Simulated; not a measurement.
## Energy of HfSi (space group No. 187) less that of HfSi (space group No. 62), by level of theory

The No. 187 cell is a hypothetical one of the WC type. No measured value is used here.

| level (code) | value (meV/atom) |
|---|---|
| PBE | 453 |
| PBEsol | 463 |
| PBE-D3(BJ) | ___ |
| r²SCAN | 514 |

**Question.** Fill in the missing entries.

**Answer.** 
- PBE-D3(BJ), value (meV/atom): 475

Density-functional levels without +SOC have no spin–orbit coupling. Each level is taken at its own relaxed cell. The program's density-functional and Hartree–Fock values are scalar-relativistic unless marked +SOC, with PAW data made under PBE.
